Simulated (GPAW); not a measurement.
# A self-consistent single point of TiS2 (P-3m1, 3 atoms in the cell) with GPAW

Computed with PBE, GPAW PAW datasets PBE (gpaw-data 1.0.1) (plane waves; GPAW).

Input:

```python
from ase import Atoms
from ase.units import GPa
from gpaw import GPAW

atoms = Atoms(['Ti', 'S', 'S'],
              cell=[[1.669877, -2.892312, 0.000000],
                    [1.669877, 2.892312, 0.000000],
                    [0.000000, 0.000000, 5.582580]],
              scaled_positions=[[0.000000, 0.000000, 0.000000],
                                [0.333333, 0.666667, 0.250000],
                                [0.666667, 0.333333, 0.750000]],
              pbc=True)

calc = GPAW(mode={'name': 'pw', 'ecut': 800},
            xc='PBE',
            kpts={'size': (11, 11, 6), 'gamma': True},
            occupations={'name': 'fermi-dirac', 'width': 0.1},
            nbands=-7,
            convergence={'forces': 0.001},
            symmetry={'symmorphic': False, 'tolerance': 0.0005},
            maxiter=100)

atoms.calc = calc

energy = atoms.get_potential_energy()
print('Energy (eV):', round(energy, 6))
forces = atoms.get_forces()
print('Forces (eV/Ang):')
print(forces.round(5))
stress = atoms.get_stress()
print('Stress (GPa, Voigt):', (stress / GPa).round(4))
```

The program printed (abridged):

```
Input parameters:
  convergence: {forces: 0.001}
  kpts: {gamma: True,
         size: (11, 11, 6)}
  maxiter: 100
  mode: {ecut: 800,
         name: pw}
  nbands: -7
  occupations: {name: fermi-dirac,
                width: 0.1}
  symmetry: {symmorphic: False,
             tolerance: 0.0005}
  xc: PBE

species:
  Ti:
    name: Titanium
    Z: 22.0
    valence: 12
    core: 10
    charge: 0.0
    file: Ti.PBE.gz

    # Using partial waves for Ti as LCAO basis

  S:
    name: Sulfur
    Z: 16.0
    valence: 6
    core: 10
    charge: 0.0
    file: S.PBE.gz

    # Using partial waves for S as LCAO basis

Reference energy: -44939.254077  # eV

Spin-paired calculation

Convergence criteria:
 Maximum [total energy] change in last 3 cyles: 0.0005 eV / valence electron
 Maximum integral of absolute [dens]ity change: 0.0001 electrons / valence electron
 Maximum integral of absolute [eigenst]ate change: 4e-08 eV^2 / valence electron
 Maximum change in the atomic [forces] across last 2 cycles: 0.001 eV/Ang OR
Maximum error relative to the maximum force is below inf
 Maximum number of scf [iter]ations: 100

Symmetries present (total): 12
Symmetries with fractional translations: 0
726 k-points: 11 x 11 x 6 Monkhorst-Pack grid + [0.000000,0.000000,1/12]
84 k-points in the irreducible part of the Brillouin zone
       k-points in crystal coordinates                weights
   0:     0.00000000    0.00000000    0.00000000          1/726
   1:     0.00000000    0.00000000    0.16666667          2/726
   2:     0.00000000    0.00000000    0.33333333          2/726
   [... 7 lines left out ...]
          ...
  83:     0.45454545    0.45454545    0.50000000          6/726

Wave functions: Plane wave expansion
  Cutoff energy: 800.000 eV
  Number of coefficients (min, max): 2750, 2798
  Pulay-stress correction: 0.000000 eV/Ang^3 (de/decut=0.000000)

Occupation numbers: Fermi-Dirac:
  width: 0.1000  # eV

Eigensolver

Densities:
  Coarse grid: 24*24*40 grid
  Fine grid: 48*48*80 grid
  Total Charge: 0.000000

Density mixing:
  Method: separate
  Backend: pulay
  Linear mixing parameter: 0.05
  old densities: 5
  Damping of long wavelength oscillations: 50

Hamiltonian:
  XC and Coulomb potentials evaluated on a 48*48*80 grid
  External potential:
    NoExternalPotential

XC parameters: PBE with 2 nearest neighbor stencil

Number of atoms: 3
Number of atomic orbitals: 21
Number of bands in calculation: 19
Number of valence electrons: 24
Bands to converge: occupied

Density initialized from atomic densities
  19 bands from LCAO basis set

Atomic positions and initial magnetic moments

Positions:
   0 Ti     0.000000    0.000000    0.000000    ( 0.0000,  0.0000,  0.0000)
   1 S      1.669877    0.964106    1.395645    ( 0.0000,  0.0000,  0.0000)
   2 S      1.669877   -0.964106    4.186935    ( 0.0000,  0.0000,  0.0000)

Unit cell:
           periodic     x           y           z      points  spacing
  1. axis:    yes    1.669877   -2.892312    0.000000    24     0.1205
  2. axis:    yes    1.669877    2.892312    0.000000    24     0.1205
  3. axis:    yes    0.000000    0.000000    5.582580    40     0.1396

  Lengths:   3.339754   3.339754   5.582580
  Angles:   90.000000  90.000000 120.000003

Effective grid spacing dv^(1/3) = 0.1328

     iter     time        total  log10-change:
                         energy   eigst   dens  force
iter:   1 --:--:--   -19.347300
iter:   2 --:--:--   -19.205842   -0.75  -1.15
iter:   3 --:--:--   -18.814887   -1.84  -1.18
iter:   4 --:--:--   -18.707596   -2.03  -1.33
iter:   5 --:--:--   -18.882638   -1.10  -1.46
iter:   6 --:--:--   -18.875106   -2.11  -1.51
iter:   7 --:--:--   -18.675472   -1.51  -1.53
iter:   8 --:--:--   -18.677734   -2.77  -2.69
iter:   9 --:--:--   -18.677461c  -3.28  -2.60
iter:  10 --:--:--   -18.677232c  -3.37  -2.58
iter:  11 --:--:--   -18.677570c  -4.23  -2.66
iter:  12 --:--:--   -18.676400c  -3.56  -2.61
iter:  13 --:--:--   -18.676368c  -5.57  -3.32
iter:  14 --:--:--   -18.676368c  -6.48  -3.59
iter:  15 --:--:--   -18.676383c  -5.63  -3.66
iter:  16 --:--:--   -18.676422c  -4.81  -3.45
iter:  17 --:--:--   -18.676411c  -6.41  -3.49
iter:  18 --:--:--   -18.676375c  -5.45  -3.51
iter:  19 --:--:--   -18.676376c  -6.79  -4.28c
iter:  20 --:--:--   -18.676377c  -7.96c -4.45c
iter:  21 --:--:--   -18.676379c  -7.52c -4.63c -1.99
iter:  22 --:--:--   -18.676380c  -7.30  -4.56c
iter:  23 --:--:--   -18.676379c  -9.06c -4.77c -1.93
iter:  24 --:--:--   -18.676378c  -8.13c -4.88c -2.30
iter:  25 --:--:--   -18.676379c  -9.01c -5.31c -2.67
iter:  26 --:--:--   -18.676378c  -8.82c -5.27c -2.61
iter:  27 --:--:--   -18.676379c -10.45c -5.44c -3.66c

Converged after 27 iterations.

Dipole moment: (-0.000000, -0.000000, -0.000000) |e|*Ang

Energy contributions relative to reference atoms: (reference = -44939.254077)

Kinetic:        +27.823432
Potential:      -28.651701
External:        +0.000000
XC:             -18.146444
Entropy (-ST):   -0.017520
Local:           +0.307095
SIC:             +0.000000
--------------------------
Free energy:    -18.685139
Extrapolated:   -18.676379

Showing only first 2 kpts
 Kpt  Band  Eigenvalues  Occupancy
  0    10      6.73849    0.28926
  0    11      6.73850    0.28925
  0    12      7.12537    0.00704
  0    13      7.12539    0.00704

  1    10      6.68718    0.44052
  1    11      6.68718    0.44049
  1    12      7.12076    0.00737
  1    13      7.12079    0.00737

Fermi level: 6.56076

No gap
No difference between direct/indirect transitions
Energy (eV): -18.676379

Forces in eV/Ang:
  0 Ti    0.00000    0.00000    0.00000
  1 S     0.00000    0.00000    0.65210
  2 S     0.00000    0.00000   -0.65210

Stress tensor:
    -0.045961    -0.000000     0.000000
    -0.000000    -0.045961     0.000000
     0.000000     0.000000    -0.050422
Stress (GPa, Voigt): [-7.3638 -7.3638 -8.0785  0.      0.     -0.    ]
```

The run converged in 27 iterations. GPAW prints stress with tension positive.

The starting cell has typed, rounded lattice constants, without a prior relaxation at this level. Its lattice was rescaled by a random factor within 2.5 % of one. Spin polarisation is off, so a magnetic state, if there is one, cannot be reached. With a pressure of about 8 GPa the cell is away from its equilibrium volume at this level.

Cost on one core of a shared machine: roughly 3 min.
